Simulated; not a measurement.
**Response to strain in Si**

Base system: Si in the diamond structure (space group Fd-3m, No. 227).

```xyz
2
Lattice="0.0000 2.7352 2.7352 2.7352 0.0000 2.7352 2.7352 2.7352 0.0000" Properties=species:S:1:pos:R:3 pbc="T T T"
Si     0.0000     0.0000     0.0000
Si     1.3676     1.3676     1.3676
```

Cartesian axes are those of the cell as printed.

Strains are applied to the cell and any free atomic positions relax; under biaxial strain the out-of-plane vector relaxes too.

Method: PBE (PAW; 420 eV plane waves; no spin-orbit coupling).

Notes on the quantities. energy relative to the base: free energy F.

| case | ratio −ε⊥/ε∥ | electron mass | energy relative to the base | band gap |
|---|---|---|---|---|
| base | – | 0.94 mₑ along k, 0.20 mₑ across (off the special points) | 0 meV/atom | 0.61 eV |
| biaxial strain −2.50 %, plane normal [001], relaxed out of plane | 0.74 | 0.92 mₑ along k, 0.20 mₑ across (off the special points) | +14 meV/atom | 0.32 eV |
| biaxial strain −2.00 %, plane normal [001], relaxed out of plane | 0.74 | 0.92 mₑ along k, 0.20 mₑ across (off the special points) | +8.9 meV/atom | 0.38 eV |
| biaxial strain −1.50 %, plane normal [001], relaxed out of plane | 0.74 | 0.93 mₑ along k, 0.20 mₑ across (off the special points) | [?] | 0.44 eV |
| biaxial strain −0.50 %, plane normal [001], relaxed out of plane | – | 0.92 mₑ along k, 0.20 mₑ across (off the special points) | +0.5 meV/atom | 0.56 eV |
| biaxial strain +0.50 %, plane normal [001], relaxed out of plane | – | 0.93 mₑ along k, 0.20 mₑ across (off the special points) | +0.5 meV/atom | 0.53 eV |
| biaxial strain +1.00 %, plane normal [001], relaxed out of plane | 0.75 | 0.97 mₑ along k, 0.20 mₑ across (off the special points) | [?] | [?] |
| biaxial strain +1.50 %, plane normal [001], relaxed out of plane | 0.75 | 0.96 mₑ along k, 0.20 mₑ across (off the special points) | +4.7 meV/atom | 0.38 eV |
| biaxial strain +2.00 %, plane normal [001], relaxed out of plane | 0.75 | 0.95 mₑ along k, 0.20 mₑ across (off the special points) | +8.2 meV/atom | 0.30 eV |
| biaxial strain +3.00 %, plane normal [001], relaxed out of plane | 0.75 | 0.94 mₑ along k, 0.20 mₑ across (off the special points) | +18 meV/atom | 0.15 eV |

Problem. What belongs in the blanks?

Solution. 
- biaxial strain −1.50 %, plane normal [001], relaxed out of plane, energy relative to the base: +4.9 meV/atom
- biaxial strain +1.00 %, plane normal [001], relaxed out of plane, energy relative to the base: +2.1 meV/atom
- biaxial strain +1.00 %, plane normal [001], relaxed out of plane, band gap: 0.46 eV

Masses are band curvatures over ±0.01 Å⁻¹ around the edge. Along k means along the line from Γ to the band edge. Whether these cells are dynamically stable was not tested. The zero or small gap of Si under biaxial strain +2.00 %, plane normal [001], relaxed out of plane and Si under biaxial strain +3.00 %, plane normal [001], relaxed out of plane can change with the level of theory. Labels are those of the standard path for the cell's own space group.
